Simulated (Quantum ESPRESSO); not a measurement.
## Short convergence ladders for CsPbCl3 (P4mm, 5 atoms in the cell)

```xyz
5
Lattice="5.6380 0.0000 0.0000 0.0000 5.6380 0.0000 0.0000 0.0000 5.6380" Properties=species:S:1:pos:R:3 pbc="T T T"
Cs     0.0000     0.0000     0.0500
Pb     2.8190     2.8190     2.8190
Cl     2.8190     0.0000     2.8190
Cl     0.0000     2.8190     2.8190
Cl     2.8190     2.8190     0.0000
```

Base method: PBE, GBRV 1.5 ultrasoft (PBE) pseudopotentials (plane waves; Quantum ESPRESSO 7.5).

Base settings: ecutwfc = 40 Ry; ecutrho = 200 Ry; occupations = smearing; smearing = fermi-dirac; degauss = 0.0036749 Ry; potentials = {Cs: cs_pbe_v1.uspp.F.UPF, Pb: pb_pbe_v1.uspp.F.UPF, Cl: cl_pbe_v1.4.uspp.F.UPF}; K_POINTS = automatic 2 2 2 0 0 0; conv_thr = 1e-10 Ry; mixing_beta = 0.7.

The count of work is k-points × plane waves × bands × iterations; it is no time. Core times come from one kind of shared machine, to one figure; runs under 30 s give none.

**The cutoff for other potential files**

Level: DFT, PBE, plane waves, PSlibrary PAW (PBE) pseudopotentials.

In this ladder: pseudopotentials = {Cs: Cs.pbe-spn-kjpaw_psl.1.0.0.UPF, Pb: Pb.pbe-dn-kjpaw_psl.1.0.0.UPF, Cl: Cl.pbe-nl-kjpaw_psl.1.0.0.UPF}. Moved along: ecutrho.

The second cell is the first with its lattice scaled by 0.98.

The mesh stays at the base's, so the ladder's end is converged at best in this setting alone.

Only quantities that move along the ladder and can be compared are tabulated; the gap is left out on so coarse a mesh.

| ecutwfc | free energy less the last step's (meV/atom) | energy of the compressed cell less the first (meV/atom) | pressure (GPa) | count of work / last | core time / last (rough) |
|---|---|---|---|---|---|
| 25 Ry | 5608.55 | -157.27 | -105.07 | 0.16 | 0.2 |
| 38 Ry | 113.09 | 50.50 | -1.46 | 0.32 | 0.3 |
| 55 Ry | 20.85 | 47.46 | 2.31 | 0.59 | 0.6 |
| 82 Ry | 0.00 | 47.26 | 2.52 | 1.0 | 1 |

Coarsest ecutwfc that holds the free energy within 5 meV/atom: not settled: the last two steps still differ by 21 meV/atom, over half the tolerance, so the ladder does not show it.

Coarsest ecutwfc that holds the energy of the compressed cell less the first within 0.5 meV/atom of the last step, with all finer ones: 55 Ry; the step before is off by 3.2 meV/atom.

Coarsest ecutwfc that holds the pressure within 0.5 GPa of the last step, with all finer ones: 55 Ry; the step before is off by 4.0 GPa.

At the lowest cutoff the pressure lies 108 GPa under the last step's, the usual sign of Pulay stress in an incomplete plane-wave basis.

**The density cutoff**

The second cell is the first with its lattice scaled by 0.98.

The mesh stays at the base's, so the ladder's end is converged at best in this setting alone.

Only quantities that move along the ladder and can be compared are tabulated; the gap is left out on so coarse a mesh.

```tsv
ecutrho	free energy less the last step's (meV/atom)	energy of the compressed cell less the first (meV/atom)	pressure (GPa)	largest difference of a force vector from the last step's (eV/Å)	core time / last (rough)
80 Ry	-91.19	42.05	5.44	0.008	–
160 Ry	-2.43	46.16	2.54	0.002	0.3
200 Ry	-0.15	45.88	2.43	0.000	0.2
240 Ry	-0.19	45.88	2.44	0.000	0.3
640 Ry	0.00	45.86	2.43	0.000	1
```

Coarsest ecutrho that holds the pressure within 0.1 GPa of the last step, with all finer ones: 200 Ry, at about 0.2 of the last step's time; the step before is off by 0.11 GPa.

Coarsest ecutrho that holds the forces within 0.005 eV/Å of the last step, with all finer ones: 160 Ry, at about 0.3 of the last step's time; the step before is off by 0.008 eV/Å.

Coarsest ecutrho that holds the energy of the compressed cell less the first within 0.5 meV/atom of the last step, with all finer ones: 160 Ry, at about 0.3 of the last step's time; the step before is off by 3.8 meV/atom.

The energy difference between the two cells stays within 1 meV/atom of the last step's from 160 Ry on, the total only from 200 Ry on: much of the error is common to both cells and cancels.

On the base run: the starting cell has typed, rounded lattice constants, without a prior relaxation at this level. Its lattice was rescaled by up to half a per cent. One atom was moved a little off its site on purpose.
